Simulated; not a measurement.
The reference is BeS in the zinc blende structure (space group F-43m, No. 216; a = 4.8761 Å). Axes: x, y, z lie along the cube axes.

Level of theory: PBE, PAW, 420 eV (no spin-orbit coupling).

For the base:

```
Item                                 Value
---------------------  -------------------
Volume per atom                   14.49 Å³
Valence-band top at Γ  0.00, 0.00, 0.00 eV
```

Modification: tensile biaxial strain of 2.50 % in the plane normal to [001], as in epitaxy on a mismatched substrate; the out-of-plane cell vector and the atoms relax.

How does this affect the volume per atom, valence-band top at Γ and in-plane stress?

The volume per atom goes up by 0.433 Å³ to 14.93 Å³; the valence-band top at Γ (three highest levels, from the VBM) becomes 0.00, -0.21, -0.21 eV (base: 0.00, 0.00, 0.00 eV); the mean in-plane stress (compression positive) is -3.9 GPa.

The levels and masses belong to the bands next to the band gap. No phonon test of stability was made.
